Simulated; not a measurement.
Consider AlN in the zinc blende structure (space group F-43m, No. 216; a = 4.403 Å). Axes: x, y, z lie along the cube axes.

Computed with an electronic-structure code, PBE, PAW, cutoff 420 eV, no SOC.

Before the change:

The smallest direct gap is 3.98 eV. The valence-band top at Γ is 0.00, 0.00, 0.00 eV.

Modification: a pure shear with ε_xy = ε_yx = 0.0057, atoms relaxed at fixed cell.

Problem. Estimate the effect on the smallest direct gap, valence-band top at Γ and stress.

Solution. The smallest direct gap decreases by 0.05 eV to 3.93 eV; the valence-band top at Γ (three highest levels, from the VBM) goes from 0.00, 0.00, 0.00 eV to 0.00, -0.05, -0.09 eV; the stress (xx, yy, zz, yz, xz, xy; compression positive) is (0.02, 0.02, -0.01, 0.00, 0.00, -2.03) GPa.

The cells carry an imposed strain or load. Stability against distortions was not tested. This is not the structure that AlN has at room temperature and ambient pressure.
